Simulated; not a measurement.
## CoPt: point defects

Start from a 16-atom supercell of CoPt (space group P4/mmm, No. 123; ferromagnetic) at its relaxed geometry.

```yaml
crystal:
  lattice:
    - [5.38965, 0.00000, -3.72423]
    - [0.00000, 5.38965, -3.72423]
    - [0.00000, 5.38965, 3.72423]
  atoms:
    - { symbol: Co, position: [0.25000, 0.75000, 0.50000] }
    - { symbol: Co, position: [0.25000, 0.00000, 0.75000] }
    - { symbol: Co, position: [0.25000, 0.25000, 0.00000] }
    - { symbol: Co, position: [0.25000, 0.50000, 0.25000] }
    - { symbol: Co, position: [0.75000, 0.25000, 0.50000] }
    - { symbol: Co, position: [0.75000, 0.75000, 0.00000] }
    - { symbol: Co, position: [0.75000, 0.50000, 0.75000] }
    - { symbol: Co, position: [0.75000, 0.00000, 0.25000] }
    - { symbol: Pt, position: [0.00000, 0.00000, 0.00000] }
    - { symbol: Pt, position: [0.00000, 0.25000, 0.25000] }
    - { symbol: Pt, position: [0.00000, 0.50000, 0.50000] }
    - { symbol: Pt, position: [0.00000, 0.75000, 0.75000] }
    - { symbol: Pt, position: [0.50000, 0.50000, 0.00000] }
    - { symbol: Pt, position: [0.50000, 0.00000, 0.50000] }
    - { symbol: Pt, position: [0.50000, 0.75000, 0.25000] }
    - { symbol: Pt, position: [0.50000, 0.25000, 0.75000] }
```

One neutral defect a cell, atoms relaxed at fixed cell.

Level of theory: PBE/PAW, without spin-orbit coupling.

```tsv
change	largest displacement of a host atom from its site in the perfect cell	energy gained by relaxation	pressure
perfect supercell	–	–	0.0 GPa
Os on a Pt site, symmetric start	0.05 Å	0.08 eV	-2.2 GPa
Bi on a Pt site, symmetric start	0.10 Å	0.41 eV	8.5 GPa
Fe on a Co site, symmetric start	0.01 Å	0.00 eV	1.2 GPa
Pt interstitial (started 1.64 Å from the nearest host atom), symmetric start	0.82 Å	–	31.2 GPa
```

Other magnetic orders, which the real material may have, were not ruled out. The cell is small, so the values are those of an ordered compound at a high defect concentration; dilute-limit values will differ. The defect started on the symmetric site and kept its symmetry, so it may sit on a saddle.
